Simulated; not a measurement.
Base system: ZnSe in the zinc blende structure (space group F-43m, No. 216; a = 5.733 Å).

Method: PBE (plane waves to 420 eV, PAW, scalar-relativistic without spin-orbit coupling), earlier PAW set.

Base values:

* **Smallest direct gap**: 1.15 eV
* **Volume per atom**: 23.55 Å³

It is then changed as follows: Sn takes the place of Zn on all its sites; the structure is relaxed again.

Question: Predict the new smallest direct gap.

Answer: The smallest direct gap drops by 0.47 eV, from 1.15 eV to 0.68 eV.

Question: Estimate the effect on the volume per atom.

Answer: The volume per atom increases by 15.37 Å³ to 38.92 Å³.

Gaps are read on the SCF mesh and a high-symmetry path. No phonon test of stability was made. As relaxed here, SnSe is a hypothetical phase, not in the database extracts checked.

The program is a code for electronic structure.
